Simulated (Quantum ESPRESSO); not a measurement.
A user runs Quantum ESPRESSO on Rh (Fm-3m, 1 atom in the cell) and asks whether the run is sound. The aim is a self-consistent single point with DFT, PBE, plane waves, PseudoDojo standard norm-conserving (PBE) pseudopotentials.

Cell that was meant: a = 2.6293 Å, b = 2.6293 Å, c = 2.6293 Å, α = 60.00°, β = 60.00°, γ = 60.00°.

Part of the input:

```fortran
  celldm(1) = 7.0268180930
  nat = 1
  ntyp = 1
  ecutwfc = 45
  occupations = 'smearing'
  smearing = 'fermi-dirac'
  degauss = 0.0036749
```

Output, abridged:

```
     G-vector sticks info
     --------------------
     sticks:   dense  smooth     PW     G-vecs:    dense   smooth      PW
   [... lines left out ...]

     48 Sym. Ops., with inversion, found

   Cartesian axes

     site n.     atom                  positions (alat units)
         1        Rh     tau(   1) = (   0.0000000   0.0000000   0.0000000  )

     number of k points=   110  Fermi-Dirac smearing, width (Ry)=  0.0037

     Number of k-points >= 100: set verbosity='high' to print them.

     Dense  grid:     3527 G-vectors     FFT dimensions: (  24,  24,  24)

     Initial potential from superposition of free atoms

     starting charge      16.9994, renormalised to      17.0000
     Self-consistent Calculation

     iteration #  1     ecut=    45.00 Ry     beta= 0.50

     Threshold (ethr) on eigenvalues was too large:
     Diagonalizing with lowered threshold

     total energy              =    -234.28154700 Ry
     estimated scf accuracy    <       0.14488148 Ry

     iteration #  2     ecut=    45.00 Ry     beta= 0.50

     total energy              =    -234.31889840 Ry
     estimated scf accuracy    <       0.00650902 Ry

     iteration #  3     ecut=    45.00 Ry     beta= 0.50

     total energy              =    -234.32029273 Ry
     estimated scf accuracy    <       0.00039299 Ry

   [... 4 blocks of this kind left out ...]

     iteration #  8     ecut=    45.00 Ry     beta= 0.50

     total energy              =    -234.32031648 Ry
     estimated scf accuracy    <          3.1E-10 Ry

     iteration #  9     ecut=    45.00 Ry     beta= 0.50
     End of self-consistent calculation

     Number of k-points >= 100: set verbosity='high' to print the bands.

     the Fermi energy is    24.7592 ev

!    total energy              =    -234.32031648 Ry
     estimated scf accuracy    <          9.9E-11 Ry
     smearing contrib. (-TS)   =      -0.00061674 Ry
     internal energy E=F+TS    =    -234.31969975 Ry

     convergence has been achieved in   9 iterations

     Forces acting on atoms (cartesian axes, Ry/au):

     atom    1 type  1   force =     0.00000000    0.00000000    0.00000000

     Total force =     0.000000     Total SCF correction =     0.000000

          total   stress  (Ry/bohr**3)                   (kbar)     P=    -1308.57
  -0.00889551  -0.00000000  -0.00000000        -1308.57       -0.00       -0.00
  -0.00000000  -0.00889551  -0.00000000           -0.00    -1308.57       -0.00
  -0.00000000   0.00000000  -0.00889551           -0.00        0.00    -1308.57

   JOB DONE.
```

Problem. Is anything amiss in this input, and did it matter?

Solution. The run is not sound. The fault is an energy in the wrong unit. A bare number is read in the key's own unit, and eV, Ry (13.6 eV) and Ha (27.2 eV) lie far apart, so the setting ends up far from the one that was meant. To fix it, convert the value to the unit that the key expects. The run converged in 9 iterations without an error; against the sound input the free energy goes up by 3.42 eV/atom and the pressure goes from 29.16 to -130.9 GPa.

An input that runs soundly differs in these lines (not the only fix; some lines may just follow from the change or write a value another way):
```diff
-  ecutwfc = 45
+  ecutwfc = 90
```

With that input, the run converged in 9 iterations: free energy E − TS -3191.5075 eV; Fermi level (on the code's own zero) 24.70 eV; pressure 29.16 GPa (DFT, PBE, plane waves, PseudoDojo standard norm-conserving (PBE) pseudopotentials).

On the sound input: the starting cell comes from a database of computed structures (which also holds hypothetical and non-ambient phases and stackings), without a prior relaxation at this level. Its lattice was rescaled by a random factor within 2.5 % of one. Spin polarisation is off. With a pressure of about 29 GPa the cell is away from its equilibrium volume at this level.
